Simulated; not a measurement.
CH3 on the 1x1 (100) surface of monoclinic HfO2 (cut with top plane 2 O), one in a 1x1 cell, energies for each (27.9 Å²). Energies are against CH4(g) − ½ H2(g), without zero-point or thermal terms; each row is named by its start.

Host crystal: monoclinic HfO2, with a band gap (PBE, scalar-relativistic without spin-orbit coupling).

All values below come from PBE (plane waves to 420 eV, PAW).

Model: 24-atom slab (28 atoms with CH3), 9.3 Å thick at the start under the adsorbate (thin: gaps and levels are the slab's own), 4x4x1 mesh, Fermi-Dirac 0.01 eV, dipole correction, 12 atoms held, the rest relaxed; each run with such symmetry as its start has; spin-polarised, no spin-orbit, no U, no dispersion correction.

A negative adsorption energy means that the adsorbate is more stable on the surface than in its reference. Starts that drift may end in the same place. Heights count from the host atoms within 0.3 Å of the top one. Where the moment is 1.0 μB, CH3 remains a radical near Hf, too far away for a normal Hf–C bond. On top O it bonds to O instead. The cell still has an odd number of electrons, so the moment of 0.0 μB there means a partly filled band without spin polarisation, not a closed shell.

| starting site | E_ads (eV) | height (Å) | nearest host atom (Å) | nearest element | change of the vacuum step (eV) | lateral drift (Å) | moment (μB) |
|---|---|---|---|---|---|---|---|
| top O | 2.27 | 1.48 | O 1.43 | O | -1.75 | 0.3 | 0.0 |
| over Hf at depth 1.0 Å | 2.13 | 1.43 | Hf 2.76 | Hf | -1.00 | 1.3 | 1.0 |
| hollow O-O-O | 2.13 | 1.42 | Hf 2.77 | Hf | -0.99 | 1.1 | 1.0 |
| hollow O-O-O over O at depth 6.8 Å | 2.13 | 1.45 | Hf 2.76 | Hf | -1.02 | 0.1 | 1.0 |
| bridge O-O (span 5.2 Å) | 2.13 | 1.43 | Hf 2.77 | Hf | -1.00 | 0.9 | 1.0 |
| bridge O-O (span 5.3 Å) | 2.13 | 1.42 | Hf 2.76 | Hf | -0.99 | 0.5 | 1.0 |
